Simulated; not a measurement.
Start of a relaxation of (W,Ta) alloy cell TaW (body-centred cubic start), prepared with a machine-learned potential:

```xyz
16
Lattice="1.6226 -4.8683 -4.8678 4.8680 1.6226 4.8680 -4.8678 -4.8683 1.6226" Properties=species:S:1:pos:R:3 pbc="T T T"
Ta    -1.6280    -8.1405    -1.6501
W      0.0029    -6.4353    -3.2423
Ta    -3.2149    -6.4639     0.0303
W     -1.6256    -4.8984    -1.6506
Ta     0.0057    -6.4645     0.0278
W      1.6227    -4.8684    -1.6225
W     -1.6225    -4.8684     1.6227
Ta    -0.0275    -3.2722    -0.0055
W      1.6508    -4.8383     1.6258
W      3.2425    -3.3014    -0.0027
W     -0.0280    -0.0301    -0.0030
Ta    -0.0301    -3.2728     3.2151
Ta     1.6503    -1.5962     1.6283
Ta     4.8543    -1.6464     1.6091
Ta     1.6364    -1.5995     4.8816
W      3.2484     0.0300     3.2734
```

Method: PBE (plane waves to 420 eV, PAW). No spin–orbit coupling; the runs are not spin-polarised. Its k-point mesh 5×6×5, Fermi–Dirac width 0.05 eV.

Held fixed: nothing of the cell; free forces relaxed under 0.03 eV/Å.

Problem. What does it relax into, and how much energy is released?

Solution. The energy falls by 0.023 eV, and the end has space group C2/m, which the start had and the run cannot lower.

```xyz
16
Lattice="1.5988 -4.8820 -4.8705 4.8747 1.6493 4.8747 -4.8705 -4.8820 1.5988" Properties=species:S:1:pos:R:3 pbc="T T T"
Ta    -1.6470    -8.1625    -1.6715
W     -0.0112    -6.4491    -3.2458
Ta    -3.2217    -6.4751     0.0130
W     -1.6454    -4.9120    -1.6714
Ta    -0.0136    -6.4671     0.0109
W      1.6050    -4.8738    -1.6297
W     -1.6297    -4.8738     1.6050
Ta    -0.0356    -3.2805    -0.0111
W      1.6467    -4.8356     1.6207
W      3.2211    -3.2985    -0.0135
W     -0.0356    -0.0300    -0.0096
Ta    -0.0377    -3.2725     3.1970
Ta     1.6467    -1.5851     1.6223
Ta     4.8561    -1.6103     1.6214
Ta     1.6297    -1.6059     4.8644
W      3.2566     0.0465     3.2826
```
